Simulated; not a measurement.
Functionals compared on CO on the 1x1 (0001) surface of corundum (cut with top plane Al), one in a 1x1 cell, started at the site 'hollow Al-O-O-O over O at depth 2.3 Å', in the program (plane waves, PAW). The structure was relaxed with PBE; the other rows are single points on it, each with its references at the same level. Cutoff 420 eV (500 eV for r2SCAN). HSE06 used the coarser mesh 4x4x1.

Host crystal: corundum, with a band gap (PBE, scalar-relativistic without spin-orbit coupling).

Slab: 22 atoms, 6.7 Å thick at the start under the adsorbate (thin: gaps and levels are the slab's own); k 6x6x1, smearing 0.01 eV, dipole-corrected; 9 atoms held, the rest relaxed; no symmetry held; no spin, no spin-orbit, no U, no dispersion correction. At the end it is bonded to Al. In PBE it is, or lies within 0.03 eV of, the lowest of the starts that converged. These notes are the PBE run's. Adsorption energies are against CO(g). A negative adsorption energy means that the adsorbate is more stable on the surface than in its reference.

A dash marks a value that is undefined for that row or was read on another mesh.

```
functional  adsorption energy (eV)  gap of the slab on its k-mesh (eV)  highest filled level below the top vacuum level (eV)          rough cost of the single point
----------  ----------------------  ----------------------------------  ----------------------------------------------------  --------------------------------------
PBE                          -0.44                                2.30                                                  4.82                                       –
RPBE                           ___                                 ___                                                   ___            very roughly 60 core-seconds
r2SCAN                       -0.52                                2.75                                                  5.11         around 2.0 core-minutes (rough)
HSE06                        -0.39                                   –                                                     –  about 13 core-minutes (a rough figure)
```

Some entries are withheld; supply them.


- RPBE, adsorption energy (eV): -0.29
- RPBE, gap of the slab on its k-mesh (eV): 2.28
- RPBE, highest filled level below the top vacuum level (eV): 4.69

The program is a quantum-chemistry and plane-wave code.
